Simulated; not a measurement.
Consider Cu in the fcc (Cu type) structure (space group Fm-3m, No. 225; a = 3.518 Å; relaxed with 0.1 eV smearing). Axes: x, y, z lie along the cube axes.

Computed with LDA, no SOC.

Strains are applied to the cell and any free atomic positions relax.

One change was made to it. Results:

The energy increases by 0.4 meV/atom.

Question: Which change produced these results?
A. tensor shear ε_xy = +2.00 %
B. tensor shear ε_xy = +1.14 %
C. tensor shear ε_xy = +0.57 %

Answer: C, tensor shear ε_xy = +0.57 %. For comparison, the energy relative to the base in the other runs: tensor shear ε_xy = +2.00 % gives +5.5 meV/atom; tensor shear ε_xy = +1.14 % gives +1.8 meV/atom.

Whether these cells are dynamically stable was not tested. The final runs are not spin-polarised.
